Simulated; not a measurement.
# What x(Nb) = 0.5, 8 atoms, Pmm2 does to TaAs

Base system: TaAs (space group I4_1md, No. 109; a = 3.442 Å, c = 11.714 Å).

The other end (x = 1) is NbAs (space group I4_1md, No. 109): 17.58 Å³/atom, gap zero.

Modification: a fraction x = 0.5 of the Ta sites is given to Nb, ordered in a cell of 8 atoms (starting symmetry Pmm2) and fully relaxed.

Calculations: r2SCAN, without spin-orbit coupling, earlier PAW set. k-mesh 14×14×4 (Γ-centred); smearing 0.05 eV (Fermi–Dirac), for the changed cell.

```csv
quantity,base,changed,shift
volume per atom,17.34 Å³,17.46 Å³,+0.12 Å³
density,12.25 g/cm³,10.07 g/cm³,-2.18 g/cm³
shortest interatomic distance,2.609 Å,2.611 Å,+0.002 Å
band gap,zero,zero,–
mixing energy (to 0.01 eV only: unlike meshes or grids),–,0.00 eV/atom,–
deviation of the volume from the linear (Vegard-type) interpolation,–,0.0 %,–
mean first-shell distances,–,"Ta–As 2.619 Å (end compound 2.609 Å), Nb–As 2.623 Å (end compound 2.624 Å)",–
```

Final structure:

```yaml
crystal:
  lattice:
    - [3.44866, 0.00000, 0.00000]
    - [0.00000, 3.44886, 0.00000]
    - [0.00000, 0.00000, 11.74378]
  atoms:
    - { symbol: Nb, position: [0.00000, 0.00000, 0.00058] }
    - { symbol: Ta, position: [0.50000, 0.50000, 0.50097] }
    - { symbol: Ta, position: [0.50000, 0.00000, 0.74997] }
    - { symbol: Nb, position: [0.00000, 0.50000, 0.25160] }
    - { symbol: As, position: [0.00000, 0.00000, 0.58302] }
    - { symbol: As, position: [0.50000, 0.50000, 0.08339] }
    - { symbol: As, position: [0.00000, 0.50000, 0.83259] }
    - { symbol: As, position: [0.50000, 0.00000, 0.33388] }
```

Cost of the whole job for the changed cell (relaxation, final SCF and bands): around 24 core-minutes (rough).

These are small ordered cells, not random alloys; other orderings at the same x differ. Spin-orbit coupling, missing from the scalar runs, can matter with Ta. Whether these cells are dynamically stable was not tested. The final runs are not spin-polarised. The zero or small gap of TaNbAs2, TaAs and NbAs can change with the level of theory.
